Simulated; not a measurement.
## TiAl (1 0 1) on alpha cristobalite (1 0 1) (film strained to the substrate, faces as cut)

A periodic stack without vacuum, TiAl (1 0 1) on alpha cristobalite (1 0 1) (film strained to the substrate, faces as cut): substrate slab O26Si12, film Ti12Al12, surface cells [[0, 1], [-1, 0]] and [[3, 0], [0, 1]], film strained by +2.6 and +3.0 %, faces O/O and AlTi/AlTi as cut (like faces can put a slab off its formula).

The start was prepared with a machine-learned potential, and the result is one local minimum, with the in-plane cell held and forces under 0.04 eV/Å; the film can end far from its bulk form.

The numbers are results of PBE (plane waves to 420 eV, PAW), not measurements. Spin–orbit coupling is left out; the runs are not spin-polarised; PBE gaps are too small against experiment. Its k-point mesh 3×5×1, Fermi–Dirac width 0.05 eV.

| Property | Value |
|---|---|
| interface area | 44.4 Å² |
| period | 22.50 Å |
| gaps between the outermost planes at the two interfaces | 1.12 and 1.30 Å |
| O–Ti contacts across the interfaces within 1.22 times the sum of covalent radii | 7, mean 2.15 Å |
| Al–O contacts across the interfaces within 1.22 times the sum of covalent radii | 2, mean 2.03 Å |
| Si–Ti contacts across the interfaces within 1.22 times the sum of covalent radii | 1, mean 3.20 Å |

```
CELL_PARAMETERS angstrom
      8.73081    -0.00117    -0.06103
     -0.00025     5.08155    -0.12560
      1.29926    -0.99367    22.52091
ATOMIC_POSITIONS crystal
  O  0.43270 0.35757 0.03681
  O  0.80763 0.53645 0.02979
  Si 0.51685 0.79463 0.16092
  Si 0.03256 0.11960 0.13734
  Si 0.37456 0.29275 0.10458
  Si 0.84417 0.60754 0.10077
  O  0.68809 0.69931 0.13799
  O  0.39282 0.55945 0.14825
  O  0.05640 0.10004 0.20772
  O  0.47624 0.05575 0.12729
  O  0.97587 0.83432 0.10869
  O  0.51184 0.87215 0.23172
  O  0.90272 0.33879 0.12753
  O  0.19431 0.20543 0.10470
  Si 0.17381 0.71896 0.33271
  Si 0.70198 0.30319 0.33623
  Si 0.03197 0.20418 0.27727
  Si 0.52262 0.79965 0.30040
  O  0.35953 0.69552 0.32722
  O  0.09584 0.50447 0.28651
  O  0.74646 0.39262 0.40379
  O  0.12741 0.01477 0.31718
  O  0.57424 0.06858 0.33784
  O  0.11319 0.66232 0.40007
  O  0.64451 0.56095 0.30456
  O  0.85119 0.18896 0.29691
  Si 0.84877 0.90135 0.53070
  Si 0.35032 0.21770 0.50387
  Si 0.69963 0.38692 0.47440
  Si 0.17016 0.72360 0.46746
  O  0.02486 0.82222 0.51154
  O  0.72833 0.67798 0.50716
  O  0.34327 0.14880 0.57280
  O  0.80976 0.17903 0.50363
  O  0.30074 0.95202 0.46445
  O  0.83433 0.94683 0.60475
  O  0.23365 0.45644 0.49264
  O  0.52191 0.30438 0.48219
  Ti 0.99049 0.16438 0.66467
  Ti 0.33147 0.15966 0.65438
  Ti 0.66648 0.16422 0.66517
  Al 0.82875 0.64753 0.66190
  Al 0.15999 0.64984 0.66666
  Al 0.49699 0.65168 0.66653
  Ti 0.98170 0.86659 0.76389
  Ti 0.31504 0.87015 0.76558
  Ti 0.64998 0.86692 0.76449
  Al 0.81562 0.36841 0.76574
  Al 0.14859 0.37037 0.76382
  Al 0.48256 0.37173 0.76399
  Ti 0.96749 0.59026 0.86832
  Ti 0.30288 0.57872 0.86423
  Ti 0.63697 0.58131 0.86872
  Al 0.80030 0.08521 0.86740
  Al 0.13446 0.08424 0.86684
  Al 0.47003 0.08704 0.86641
  Ti 0.94972 0.29618 0.96697
  Ti 0.29052 0.29827 0.96827
  Ti 0.61585 0.28141 0.97181
  Al 0.78832 0.80812 0.97042
  Al 0.12710 0.80925 0.96603
  Al 0.45366 0.80707 0.95994
```
